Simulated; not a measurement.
Consider ZnSiP2 in the chalcopyrite structure (space group I-42d, No. 122; a = 5.353 Å, c = 10.445 Å). Axes: x, y, z lie along a, b, c of the conventional cell.

Computed with PBEsol, no SOC.

The change: every lattice vector is stretched by 3.00 %, atoms relaxed at fixed cell.

Q: Predict the stress tensor and what it implies for the stiffness.

A: Stress of the strained cell less that of the base (GPa, compression positive):
```
  -6.70    0.00    0.00
   0.00   -6.70    0.00
   0.00    0.00   -6.80
```

Then B = −ΔP/(ΔV/V₀) with ΔV/V₀ = 0.0927 gives secant stiffness values (nonlinear terms included at this strain): B (at held cell shape, above the free-shape value) ≈ 73 GPa.

As a check, the harmonic strain energy −½ V₀ Δσ:ε is 35 meV/atom; the computed energy rise is 40 meV/atom.

Stability against distortions was not tested.
